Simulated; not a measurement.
A 64-atom cell of N on the C site in graphite, charge 0, off equilibrium (a step of a relaxation). All values below come from PBE-D3(BJ), PAW (plane waves to 420 eV). 3×3×4 Γ-centred k-points, no spin polarisation. The relaxation began from host sites, with small random moves.

```
64
Lattice="9.860 0.000 0.000 -4.930 8.539 0.000 0.000 0.000 6.750" Properties=species:S:1:pos:R:3 pbc="T T T"
N     -0.025    -0.051     1.708
C      0.029     0.049     5.043
C     -0.010     1.482     1.687
C      1.279     0.723     5.026
C     -1.207     2.130     1.633
C     -1.228     2.143     5.062
C     -1.245     3.541     1.744
C     -0.001     2.855     5.063
C     -2.461     4.270     1.679
C     -2.456     4.268     5.064
C     -2.467     5.705     1.629
C     -1.241     4.979     5.065
C     -3.683     6.371     1.640
C     -3.703     6.410     5.059
C     -3.682     7.856     1.637
C     -2.470     7.120     5.068
C      2.469    -0.060     1.690
C      2.468    -0.005     5.069
C      2.453     1.422     1.746
C      3.702     0.704     5.061
C      1.201     2.141     1.637
C      1.224     2.133     5.064
C      1.281     3.591     1.675
C      2.470     2.843     5.069
C      0.002     4.278     1.685
C     -0.009     4.267     5.061
C     -0.003     5.689     1.695
C      1.237     4.981     5.070
C     -1.234     6.407     1.696
C     -1.236     6.400     5.070
C     -1.262     7.878     1.674
C     -0.001     7.124     5.066
C      4.938     0.004     1.686
C      4.933     0.005     5.056
C      4.934     1.429     1.681
C      6.158     0.711     5.070
C      3.690     2.131     1.691
C      3.693     2.127     5.064
C      3.705     3.554     1.689
C      4.933     2.838     5.062
C      2.467     4.274     1.695
C      2.463     4.261     5.064
C      2.515     5.717     1.666
C      3.701     4.973     5.063
C      1.231     6.413     1.690
C      1.238     6.408     5.057
C      1.270     7.871     1.673
C      2.471     7.111     5.058
C      7.428    -0.050     1.684
C      7.390     0.008     5.065
C      7.372     1.377     1.656
C      8.619     0.692     5.006
C      6.162     2.139     1.696
C      6.167     2.141     5.066
C      6.159     3.566     1.687
C      7.396     2.852     5.055
C      4.922     4.272     1.690
C      4.933     4.262     5.059
C      4.970     5.714     1.649
C      6.160     4.988     5.067
C      3.640     6.407     1.704
C      3.704     6.407     5.067
C      3.736     7.873     1.687
C      4.888     7.077     5.043
```

**Question.** Which atoms (counted from 1) feel the largest forces, and how much energy is released by the end of this relaxation?

**Answer.** 
```tsv
atom	Fx	Fy	Fz	size (eV/Å)
C61	6.81	2.37	-0.50	7.23
C17	-2.08	5.41	0.13	5.80
C31	3.48	-4.38	0.22	5.60
C43	-5.07	-1.64	0.45	5.35
N1	3.29	4.00	-0.42	5.19
C64	3.34	3.53	0.17	4.86
```
Relaxation lowers the energy by 2.37 eV.
